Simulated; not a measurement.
**PbZrO3/LaScO3 cubic perovskite (001) superlattice La4Pb4Sc3Zr5O24 on LaScO3, with like interfaces (PbZrO3 and LaScO3 held in this type, which need not be the stable form; untilted and non-polar, as the cell's symmetry holds it, where a distortion can lie lower)**

A (001) superlattice of 4 unit cells of PbZrO3 and 4 of LaScO3 (both in the cubic perovskite type), in-plane lattice that of LaScO3; the last plane of LaScO3 is replaced by that of PbZrO3, so both interfaces are alike; the cell holds Pb4O24Zr5La4Sc3 (PbZrO3 and LaScO3 held in this type, which need not be the stable form; untilted and non-polar, as the cell's symmetry holds it, where a distortion can lie lower).

Calculation: PBE (plane waves to 420 eV, PAW). No spin–orbit coupling; with elements this heavy it can move edges by tenths of an eV. Its k-point mesh 9×9×1, Fermi–Dirac width 0.05 eV.

| Item | Value |
|---|---|
| period | 33.70 Å |
| in-plane lattice vector | 4.071 Å |
| strain of bulk PbZrO3 held on this lattice, in plane and along the normal | -2.76 %, then +1.84 % |
| PBE gap of the superlattice by band count | none: the cell is metallic, since both interfaces join a LaO plane to a ZrO2 plane, which by formal charges leaves surplus electrons (the cell's electron count is odd); this says nothing of the gaps of the two bulk compounds |
| band offsets | not given, since the middle of a layer isn't like its bulk (the averaged potential bends, or planes rumple or pair) |

```yaml
crystal:
  lattice:
    - [4.07074, 0.00000, 0.00000]
    - [0.00000, 4.07074, 0.00000]
    - [0.00000, 0.00000, 33.70468]
  atoms:
    - { symbol: Pb, position: [0.00000, 0.00000, 0.07065] }
    - { symbol: O, position: [0.50000, 0.50000, 0.06200] }
    - { symbol: Zr, position: [0.50000, 0.50000, 0.12853] }
    - { symbol: O, position: [0.50000, 0.00000, 0.12117] }
    - { symbol: O, position: [0.00000, 0.50000, 0.12117] }
    - { symbol: Pb, position: [0.00000, 0.00000, 0.19585] }
    - { symbol: O, position: [0.50000, 0.50000, 0.19099] }
    - { symbol: Zr, position: [0.50000, 0.50000, 0.25532] }
    - { symbol: O, position: [0.50000, 0.00000, 0.25532] }
    - { symbol: O, position: [0.00000, 0.50000, 0.25532] }
    - { symbol: Pb, position: [0.00000, 0.00000, 0.31478] }
    - { symbol: O, position: [0.50000, 0.50000, 0.31965] }
    - { symbol: Zr, position: [0.50000, 0.50000, 0.38210] }
    - { symbol: O, position: [0.50000, 0.00000, 0.38947] }
    - { symbol: O, position: [0.00000, 0.50000, 0.38947] }
    - { symbol: Pb, position: [0.00000, 0.00000, 0.43999] }
    - { symbol: O, position: [0.50000, 0.50000, 0.44864] }
    - { symbol: Zr, position: [0.50000, 0.50000, 0.51063] }
    - { symbol: O, position: [0.50000, 0.00000, 0.52100] }
    - { symbol: O, position: [0.00000, 0.50000, 0.52100] }
    - { symbol: La, position: [0.00000, 0.00000, 0.57537] }
    - { symbol: O, position: [0.50000, 0.50000, 0.57385] }
    - { symbol: Sc, position: [0.50000, 0.50000, 0.63447] }
    - { symbol: O, position: [0.50000, 0.00000, 0.63485] }
    - { symbol: O, position: [0.00000, 0.50000, 0.63485] }
    - { symbol: La, position: [0.00000, 0.00000, 0.69505] }
    - { symbol: O, position: [0.50000, 0.50000, 0.69490] }
    - { symbol: Sc, position: [0.50000, 0.50000, 0.75532] }
    - { symbol: O, position: [0.50000, 0.00000, 0.75532] }
    - { symbol: O, position: [0.00000, 0.50000, 0.75532] }
    - { symbol: La, position: [0.00000, 0.00000, 0.81559] }
    - { symbol: O, position: [0.50000, 0.50000, 0.81573] }
    - { symbol: Sc, position: [0.50000, 0.50000, 0.87617] }
    - { symbol: O, position: [0.50000, 0.00000, 0.87578] }
    - { symbol: O, position: [0.00000, 0.50000, 0.87578] }
    - { symbol: La, position: [0.00000, 0.00000, 0.93526] }
    - { symbol: O, position: [0.50000, 0.50000, 0.93679] }
    - { symbol: Zr, position: [0.50000, 0.50000, 0.00001] }
    - { symbol: O, position: [0.50000, 0.00000, 0.98964] }
    - { symbol: O, position: [0.00000, 0.50000, 0.98964] }
```
